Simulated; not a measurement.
Consider Li in the bcc (W type) structure (space group Im-3m, No. 229; a = 3.435 Å).

The other end (x = 1) is Na in the bcc (W type) structure (space group Im-3m, No. 229): 36.91 Å³/atom, gap zero.

All numbers come from PBE, without spin-orbit coupling.

Base values:

| Item | Result |
|---|---|
| Band gap | zero |
| Volume per atom | 20.27 Å³ |

Perturbation: Na replaces 50.0 % of the Li, ordered in a cell of 4 atoms (starting symmetry Imma) and fully relaxed.

Tabulated Pauling electronegativity and covalent radius: Li 0.98, 1.28 Å; Na 0.93, 1.66 Å.

Starting cell:

```yaml
crystal:
  lattice:
    - [0.00000, 0.00000, -3.85259]
    - [-3.85259, 3.85259, 0.00000]
    - [5.77888, 1.92629, 1.92629]
  atoms:
    - { symbol: Li, position: [0.00000, 0.00000, 0.00000] }
    - { symbol: Na, position: [0.50000, 0.50000, 0.00000] }
    - { symbol: Li, position: [0.25000, 0.75000, 0.50000] }
    - { symbol: Na, position: [0.75000, 0.25000, 0.50000] }
```

### Question
Predict the new mixing energy.

### Answer
The mixing energy amounts to +0.05 eV/atom (to 0.01 eV only: unlike meshes or grids).

### Question
How does this affect the band gap?

### Answer
The band gap remains zero.

### Question
Estimate the effect on the volume per atom.

### Answer
The volume per atom increases by 8.21 Å³, from 20.27 Å³ to 28.48 Å³.

Each cell is one ordered arrangement of few atoms, which overstates ordering effects compared with a random alloy. No phonon test of stability was made.
